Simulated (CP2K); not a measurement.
## Several settings converged on zinc-blende GaN with one atom displaced (R3m, 2 atoms in the cell)

```
CELL_PARAMETERS angstrom
      3.18014     0.00000     0.00000
      1.59007     2.75408     0.00000
      1.59007     0.91803     2.59658
ATOMIC_POSITIONS crystal
  Ga 0.00642 0.00642 0.00642
  N  0.25000 0.25000 0.25000
```

Base method: PBE, GPW, DZVP-MOLOPT-SR-GTH basis, GTH-PBE potentials (GTH_POTENTIALS) run with CP2K.

Base settings: CUTOFF = 600 Ry; REL_CUTOFF = 50 Ry; SMEAR/METHOD = FERMI_DIRAC; ELECTRONIC_TEMPERATURE = 232.09 K; KPOINTS/SCHEME = MONKHORST-PACK 4 4 4; GAMMA_CENTERED = T; XC_FUNCTIONAL = PBE; Ga/BASIS_SET = DZVP-MOLOPT-SR-GTH; Ga/POTENTIAL = GTH-PBE-q13; N/BASIS_SET = DZVP-MOLOPT-SR-GTH.

Core times come from one kind of shared machine, to one figure; runs under 30 s give none.

**The setting basis**

Level: DFT PBE, GPW, GTH-PBE potentials, with the basis of each row. The potentials come from GTH_POTENTIALS for the two SR sets and from POTENTIAL_UZH for the others.

Moved along: Ga/BASIS_SET, N/BASIS_SET.

The second cell is the first with its lattice scaled by 0.98.

The mesh stays at the base's, so the ladder's end is converged at best in this setting alone.

The sets are ordered by size and need not be nested.

Only quantities that move along the ladder and can be compared are tabulated; the gap is left out on so coarse a mesh.

```tsv
basis (functions)	energy of the compressed cell less the first (meV/atom)	pressure (GPa)	largest difference of a force vector from the last step's (eV/Å)	core time / last (rough)
SZV-MOLOPT-SR-GTH (13)	86.76	13.49	0.271	–
DZVP-MOLOPT-PBE-GTH-q13; DZVP-MOLOPT-PBE-GTH-q5 (38)	65.34	8.87	0.005	0.6
DZVP-MOLOPT-SR-GTH (38)	65.41	8.91	0.009	0.5
TZVP-MOLOPT-PBE-GTH-q13; TZVP-MOLOPT-PBE-GTH-q5 (51)	63.67	8.52	0.003	0.7
TZV2P-MOLOPT-PBE-GTH-q13; TZV2P-MOLOPT-PBE-GTH-q5 (70)	63.05	8.37	0.000	1
```

Coarsest basis (functions) that holds the pressure within 1 GPa of the last step, with all finer ones: DZVP-MOLOPT-PBE-GTH-q13; DZVP-MOLOPT-PBE-GTH-q5 (38); the step before is off by 5.1 GPa.

Coarsest basis (functions) that holds the energy of the compressed cell less the first within 2 meV/atom of the last step, with all finer ones: TZVP-MOLOPT-PBE-GTH-q13; TZVP-MOLOPT-PBE-GTH-q5 (51); the step before is off by 2.4 meV/atom.

Coarsest basis (functions) that holds the forces within 0.02 eV/Å of the last step, with all finer ones: DZVP-MOLOPT-PBE-GTH-q13; DZVP-MOLOPT-PBE-GTH-q5 (38); the step before is off by 0.27 eV/Å.

Two neighbours can agree and both be off: DZVP-MOLOPT-PBE-GTH-q13; DZVP-MOLOPT-PBE-GTH-q5 (38) and DZVP-MOLOPT-SR-GTH (38) differ by 0.06 meV/atom in the energy of the compressed cell less the first, yet lie about 2.4 meV/atom from the last step.

**The setting eps default**

The mesh stays at the base's, so the ladder's end is converged at best in this setting alone.

Only quantities that move along the ladder and can be compared are tabulated; the gap is left out on so coarse a mesh.

| EPS_DEFAULT | pressure (GPa) |
|---|---|
| 1e-07 | 9.02 |
| 1e-08 | 8.92 |
| 1e-10 | 8.91 |
| 1e-12 | 8.91 |
| 1e-14 | 8.91 |

Coarsest EPS_DEFAULT that holds the pressure within 0.1 GPa of the last step, with all finer ones: 1e-08; the step before is off by 0.11 GPa.

On the base run: the starting cell has typed, rounded lattice constants, without a prior relaxation at this level. Its lattice was rescaled by up to half a per cent. One atom was moved a little off its site on purpose. Values carry the incompleteness of an atom-centred basis. In the base run, with a pressure of about 9 GPa the cell is away from its equilibrium volume at this level.

Left out of this page: 2 runs of the series failed or unconverged.
